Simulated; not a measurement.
# CaTiO3, pressure series

Take CaTiO3 in the cubic perovskite structure (space group Pm-3m, No. 221; a = 3.882 Å; a model cell) as the base.

Cell and atoms are relaxed at each pressure.

The values are results of plane-wave PAW DFT at the PBE level (unnamed code 420 eV), no spin-orbit coupling, earlier PAW set, not measurements.

Candidates:
(a) pressure 30 GPa
(b) pressure −2 GPa
(c) pressure 100 GPa
(d) pressure 3 GPa
(e) pressure 50 GPa

Before the change:

The band gap comes out as 1.90 eV.

**Question.** Order them by band gap, highest first.

**Answer.** (c) pressure 100 GPa (2.31 eV), (e) pressure 50 GPa (2.20 eV), (a) pressure 30 GPa (2.11 eV), (d) pressure 3 GPa (1.93 eV), (b) pressure −2 GPa (1.87 eV)

Load acts through the strain it causes; cell and atoms are relaxed under it. Stability against distortions was not tested. No other phases were tried under pressure. The final runs are not spin-polarised. Many cubic perovskites are stable only at high temperature; tilts and polar distortions were not tested.
